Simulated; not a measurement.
A 48-atom cell of Cr on the W site in monolayer 1H WS2, charge 0, off equilibrium (a step of a relaxation). The numbers are results of PBE, PAW (plane waves to 420 eV), not measurements. 3×3×1 Γ-centred k-points, no spin polarisation. The relaxation began from host sites, with small random moves.

```
48
Lattice="12.750 0.000 0.000 -6.375 11.041 0.000 0.000 0.000 20.000" Properties=species:S:1:pos:R:3 pbc="T T T"
Cr    -0.029     1.889    10.021
S      1.643     0.942    11.598
S      1.608     0.881     8.472
W     -1.617     4.581     9.948
S     -0.040     3.724    11.582
S      0.037     3.652     8.467
W     -3.184     7.356    10.007
S     -1.594     6.436    11.579
S     -1.596     6.432     8.430
W     -4.782    10.064     9.983
S     -3.180     9.198    11.576
S     -3.180     9.199     8.424
W      3.191     1.839    10.060
S      4.789     0.924    11.573
S      4.787     0.913     8.428
W      1.536     4.612     9.987
S      3.185     3.685    11.579
S      3.189     3.689     8.431
W      0.006     7.354    10.000
S      1.599     6.438    11.578
S      1.586     6.443     8.433
W     -1.591    10.116    10.006
S      0.004     9.203    11.563
S      0.003     9.194     8.434
W      6.377     1.842    10.009
S      7.974     0.920    11.564
S      7.972     0.918     8.437
W      4.788     4.596    10.004
S      6.367     3.677    11.569
S      6.373     3.672     8.431
W      3.181     7.357     9.995
S      4.789     6.445    11.570
S      4.787     6.434     8.431
W      1.586    10.123    10.004
S      3.193     9.195    11.567
S      3.182     9.206     8.423
W      9.617     1.864     9.995
S     11.181     0.888    11.615
S     11.158     0.896     8.484
W      7.977     4.603    10.000
S      9.568     3.680    11.578
S      9.556     3.682     8.423
W      6.371     7.360    10.008
S      7.965     6.444    11.563
S      7.966     6.440     8.420
W      4.731    10.105     9.972
S      6.376     9.192    11.571
S      6.374     9.203     8.420
```

Question: Which atoms (counted from 1) feel the largest forces, and how much energy is released by the end of this relaxation?

Answer: 
```
atom     Fx     Fy    Fz  size (eV/Å)
----  -----  -----  ----  -----------
W46    1.28   0.25  1.18         1.76
W4     0.67   0.54  1.34         1.59
W37   -1.12  -0.81  0.72         1.56
W10    0.25   1.24  0.85         1.53
```
Relaxation lowers the energy by 0.68 eV.
